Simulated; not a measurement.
How far PBE and r2SCAN part for CuI, pressure −1 GPa

Base system: CuI in the zinc blende structure (space group F-43m, No. 216; a = 6.078 Å).

(Cell as relaxed with PBE.)

Levels (PAW, earlier PAW set): PBE (420 eV, no spin-orbit coupling); r2SCAN (500 eV, scalar-relativistic without spin-orbit coupling).

Each level relaxes its own structure.

```csv
base,PBE,r2SCAN
volume per atom,28.06 Å³,27.28 Å³
lattice parameter a,6.078 Å,6.021 Å
band gap,1.10 eV,1.67 eV
```

Now apply this change: a negative pressure, −1 GPa.

| quantity | PBE | r2SCAN |
|---|---|---|
| volume per atom | 28.84 Å³ | 27.94 Å³ |
| mean gap deformation potential ΔEg/Δln V | -2.5 eV | -2.9 eV |
| valley order (the lowest conduction-band minima on the path, energy above the VBM, named in the base's zone) | Γ 1.03 eV; L along ⟨111⟩ 2.11 eV | Γ 1.60 eV; L along ⟨111⟩ 2.54 eV; X along ⟨100⟩ 2.95 eV |

PBE's volume per atom lies 0.90 Å³ above r2SCAN's (3.2 %); PBE's mean gap deformation potential ΔEg/Δln V lies 0.4 eV above r2SCAN's; both put the Γ valley lowest and L next, and an X valley is listed only for r2SCAN. Neither level is exact; r2SCAN is the comparison here, not a measurement.

With I present, leaving out spin-orbit coupling can change the band edges. Load acts through the strain it causes; cell and atoms are relaxed under it. Stability against distortions was not tested. All final runs are without spin polarisation.
